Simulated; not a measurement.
## A computed series for Be: element substitutions

Consider Be in the hcp (Mg type) structure (space group P6_3/mmc, No. 194; a = 2.264 Å, c = 3.564 Å).

Each row replaces one element on all its sites; cell and atoms are relaxed.

All numbers come from r2SCAN (PAW, without spin-orbit coupling).

```tsv
change	shortest interatomic distance	density	c/a ratio
base	2.210 Å	1.89 g/cm³	1.574
Be → Cd	2.962 Å	8.47 g/cm³	1.957
Be → Ca	3.936 Å	1.53 g/cm³	1.644
Be → Sr	4.303 Å	2.55 g/cm³	1.655
```

No phonon test of stability was made. Cd stays hcp (P6_3/mmc) on relaxing, but with a much larger c/a ratio than Be. This is not the structure that Ca has at room temperature and ambient pressure. This is not the structure that Sr has at room temperature and ambient pressure.
